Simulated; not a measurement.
System: O vacancy in TiO2 (Pbca) (charge state +2). The step: one O atom jumps into the vacancy from a nearby O site; the atom moves 1.52 Å along (-0.22, 0.01, -0.18) of the unit cell; the moving atom starts with neighbours Ti at 1.84, Ti at 1.84 Å and ends with Ti at 1.84, Ti at 1.84 Å. A PBE band (plane-wave PAW, the Γ point alone, 96 host sites, 27 SCF runs with any check of the saddle's order, static, no finite-size correction) gives a forward barrier of 0.068 eV. The saddle point's order was not checked, and it lies on a symmetry element of the cell, where a band can be held. The charge state is imposed; whether it is stable for some Fermi level was not computed. Forms of the defect that were not tried may lie lower.

Single points at the band's start and saddle point can refine it. Rough cost of one point, in units of the band's mean SCF on the same machine:

```json
[
 {"Level": "PBE, a 2×2×2 k-point mesh shifted by half a step", "Cost of one point": "about 10"},
 {"Level": "r2SCAN at 500 eV, the Γ point alone", "Cost of one point": "about 3"}
]
```

Task: Which of these move the barrier by more than 0.1 eV, and how far does each move it?

Result: Not one does. PBE, a 2×2×2 k-point mesh shifted by half a step: +0.02 eV; r2SCAN at 500 eV, the Γ point alone: -0.02 eV. Each functional is compared with PBE at the same k-points.

The program is a quantum-chemistry and plane-wave code.
